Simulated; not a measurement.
The starting structures come from a database of crystals and need not be the phases stable at ambient conditions.

Consider the following.

```
CELL_PARAMETERS angstrom
      4.70860     0.00000     0.00000
      0.00000     4.70860     0.00000
      0.00000     0.00000     4.70860
ATOMIC_POSITIONS crystal
  Si 0.83758 0.66242 0.66242
  Si 0.66242 0.33758 0.16242
  Si 0.33758 0.83758 0.33758
  Si 0.16242 0.16242 0.83758
  Ru 0.12941 0.37059 0.37059
  Ru 0.37059 0.62941 0.87059
  Ru 0.62941 0.12941 0.62941
  Ru 0.87059 0.87059 0.12941
```

Space group of this cell: P2_13. The cell is taken as given; by r2SCAN its mean pressure is -0.6 GPa.

The current runs along the normal of the first two printed vectors, the (001) plane. All runs by the program, plane waves and PAW, without spin-orbit coupling; the base is r2SCAN. Fractional coordinates are kept in every run. The gap is read on a k-mesh of 6 points along each axis, 8 along shortened axes, and κ is the slowest decay over the mesh's wavevectors across the current. Small differences between rows with different meshes can therefore come from the mesh and not from the strain.

| run | mean pressure (GPa) | gap (eV) | mid-gap κ (1/Å) |
|---|---|---|---|
| base | -0.6 | 0.35 | 0.128 |
| all lengths scaled by 0.98 | 17.4 | 0.31 | 0.124 |
| all lengths scaled by 1.02 | -14.0 | [?] | 0.128 |
| lengths across the current scaled by 0.98, ions clamped | 11.0 | 0.28 | [?] |
| lengths across the current scaled by 1.02, ions clamped | -9.9 | 0.28 | 0.143 |
| lengths along the current scaled by 0.97, ions clamped | 8.1 | [?] | [?] |
| lengths along the current scaled by 1.03, ions clamped | -7.6 | 0.23 | 0.095 |

Task: Fill in the missing entries.

Result: 
- all lengths scaled by 1.02, gap (eV): 0.33
- lengths across the current scaled by 0.98, ions clamped, mid-gap κ (1/Å): 0.106
- lengths along the current scaled by 0.97, ions clamped, gap (eV): 0.26
- lengths along the current scaled by 0.97, ions clamped, mid-gap κ (1/Å): 0.135
